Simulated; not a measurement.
Base system: BiOF in a fluorite-like structure with alternating O and F layers (space group P4/nmm, No. 129). This is not the layered PbFCl-type structure of known BiOF, which has the same space group.

```xyz
6
Lattice="3.9701 0.0000 0.0000 0.0000 3.9701 0.0000 0.0000 0.0000 5.7444" Properties=species:S:1:pos:R:3 pbc="T T T"
Bi     0.0000     1.9851     4.1143
Bi     1.9851     0.0000     1.6301
O      1.9851     1.9851     2.8722
O      0.0000     0.0000     2.8722
F      1.9851     1.9851     0.0000
F      0.0000     0.0000     0.0000
```

Levels (PAW): PBEsol (420 eV, no SOC); PBEsol+SOC (420 eV, with spin-orbit coupling).

The geometry is relaxed with PBEsol.

| Quantity | Result |
|---|---|
| PBEsol band gap | 2.55 eV |
| PBEsol width of the top valence band | 0.77 eV |
| PBEsol smallest direct gap | 3.00 eV |

With PBEsol+SOC at the same geometry, the band gap drops by 0.43 eV, from 2.55 eV to 2.12 eV; the width of the top valence band stays essentially unchanged (0.77 eV against 0.76 eV); the smallest direct gap decreases by 0.41 eV (3.00 eV → 2.59 eV).

Single points use the geometry relaxed with PBEsol. Differences between runs with and without spin-orbit coupling are approximate. Spin-orbit coupling, missing from the scalar runs, can matter with Bi. Stability against distortions was not tested. The base started in Pmn2_1 and relaxed to P4/nmm at this level.
